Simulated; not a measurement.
Band offsets of GaAs less GaP at a (001) junction, both in the zinc blende type on the lattice of GaP, plain interfaces, from a 6/6 superlattice relaxed at PBE. Every level ran on that geometry; hybrids on coarser meshes.

Levels used, each named beside its values: PBE (plane waves to 420 eV, PAW); r2SCAN (plane waves to 500 eV, PAW); HSE06 (plane waves to 420 eV, PAW); HSE06 with spin-orbit coupling (plane waves to 420 eV, PAW). Geometries and values that name no level are of the first. Values not marked SOC have no spin–orbit coupling; PBE gaps are too small against experiment. Its k-point mesh 8×8×1, Fermi–Dirac width 0.01 eV. HSE06 ran on meshes of its own (5×5×4, 4×4×1, 4×4×3); its edges and gaps are taken over the mesh and over extra points off it, mostly where PBE has its edges.

```tsv
level	valence offset (eV)	conduction offset (eV)	alignment
PBE	+0.56	-0.68	type I
r2SCAN	+0.58	-0.49	type I
HSE06 edges, PBE line-up	[?]	[?]	[?]
HSE06	[?]	[?]	–
HSE06+SOC	[?]	[?]	[?]
```

Q: Some entries are withheld; supply them.

A: 
- HSE06 edges, PBE line-up, valence offset (eV): +0.60
- HSE06 edges, PBE line-up, conduction offset (eV): -0.51
- HSE06 edges, PBE line-up, alignment: type I
- HSE06, valence offset (eV): +0.65
- HSE06, conduction offset (eV): -0.46
- HSE06+SOC, valence offset (eV): +0.73
- HSE06+SOC, conduction offset (eV): -0.46
- HSE06+SOC, alignment: type I

Against the last row, PBE's valence offset differs by -0.17 eV and its conduction offset by -0.22 eV (PBE less that row).
